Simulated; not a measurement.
Functionals compared on NH2 on the 1x1 (100) surface of fcc Cu, one in a 2x2 cell, started at the site 'bridge Cu-Cu (span 2.6 Å)', in the program (plane waves, PAW). The structure was relaxed with PBE; the other rows are single points on it, each with its references at the same level. Cutoff 420 eV (500 eV for r2SCAN).

Set-up: 19 atoms, 5.3 Å thick at the start under the adsorbate (thin: gaps and levels are the slab's own); mesh 6x6x1; 0.1 eV smearing; dipole correction on; 8 atoms held, the rest relaxed; symmetry of the start imposed; spin-polarised, no spin-orbit, no U, no dispersion correction. The starting moment vanished. At the end it is bonded to 2 Cu. In PBE it is, or lies within 0.03 eV of, the lowest of the starts that converged. These notes are the PBE run's. r2SCAN: The program's check for a lower electronic state was not made. Adsorption energies are against NH3(g) − ½ H2(g). A negative adsorption energy means that the adsorbate is more stable on the surface than in its reference.

| functional | adsorption energy (eV) | work function of the top face (eV) | change of the work function (eV) | magnetic moment of the cell (μB) | rough cost of the single point |
|---|---|---|---|---|---|
| PBE | 0.01 | 3.53 | -1.01 | 0.00 | – |
| RPBE | 0.24 | 3.41 | -0.96 | 0.00 | very roughly 7 core-minutes |
| r2SCAN | … | … | … | 0.00 | roughly 14 core-minutes |

What belongs in the gaps?


- r2SCAN, adsorption energy (eV): -0.24
- r2SCAN, work function of the top face (eV): 3.54
- r2SCAN, change of the work function (eV): -0.99

The program is a first-principles code.
